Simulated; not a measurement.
# Response to strain in TaN

Start from TaN in the rock salt structure (space group Fm-3m, No. 225; a = 4.417 Å). Axes: x, y, z lie along the cube axes.

Strains are applied to the cell and any free atomic positions relax; under biaxial strain the out-of-plane vector relaxes too.

Levels (PAW): PBE (420 eV, no SOC); r2SCAN (500 eV, without spin-orbit coupling); PBE+SOC (420 eV, noncollinear with spin-orbit coupling).

Pressures by level, all at the geometries relaxed with PBE:

```csv
case,PBE,r2SCAN,PBE+SOC
base,0.0 GPa,-4.8 GPa,0.0 GPa
"biaxial strain −0.76 %, plane normal [001], relaxed out of plane",4.2 GPa,-0.6 GPa,4.1 GPa
"biaxial strain +1.49 %, plane normal [001], relaxed out of plane",-7.1 GPa,-11.9 GPa,-7.1 GPa
isotropic strain −0.56 %,5.8 GPa,1.0 GPa,5.7 GPa
isotropic strain +0.31 %,-3.0 GPa,-7.8 GPa,-3.0 GPa
uniaxial strain ε_yy = −1.83 %,6.6 GPa,1.8 GPa,6.5 GPa
```

Single points use the geometry relaxed with PBE. Their cutoffs differ, which shifts pressures a little. Differences between runs with and without spin-orbit coupling are approximate. Without a gap, meshes like the base's 18×18×18 leave anisotropic stresses uncertain by several tenths of a GPa, and small strain energies with them. No phonon test of stability was made. The runs without spin-orbit coupling are not spin-polarised. This is not the structure that TaN has at room temperature and ambient pressure.
